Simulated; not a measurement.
A stack in vacuum: AlN-ML (1×1) on BP-ML (1×1), started at antiparallel, no shift (BP-ML is planar boron phosphide; facing Al atop P and N atop B, held by symmetry; BP-ML and AlN-ML a predicted or substrate-bound sheet, here free; layers strained to one cell).

Levels used, each named beside its values: PBE+D3(BJ) (plane waves to 420 eV, PAW); HSE06 (plane waves to 420 eV, PAW). Geometries and values that name no level are of the first. Scalar-relativistic, without spin–orbit coupling; PBE gaps are too small against experiment. Its k-point mesh 12×12×1, Fermi–Dirac width 0.01 eV. HSE06 ran on meshes of its own (9×9×1); its edges and gaps are taken over the mesh and over extra points off it, mostly where PBE has its edges. A dipole correction is on.

Question: Predict its spacing, binding, gap and band alignment.

Answer: gap between facing atomic planes: 3.34 Å
step of the vacuum level across the stack (top less bottom): +0.17 eV
in-plane strain of AlN-ML against the same sheet relaxed alone: +2.7 %
interaction energy of the frozen layers: -20.1 meV/Å²
interaction energy without the D3 term at this geometry: +2.6 meV/Å²
PBE gap over the mesh and listed points off it: 1.19 eV, indirect (lowest direct gap 1.31 eV)
valence and conduction edges under the vacuum level of the lower face: 5.22 and 4.03 eV
HSE06 gap at the same geometry: 1.80 eV
valence and conduction offsets, upper less lower, from the shift of the potential inside the sheets: -0.10 and +1.66 eV
pair of offsets from the separate layers' vacuum levels: -0.10 and +1.66 eV
alignment: type I (straddling)
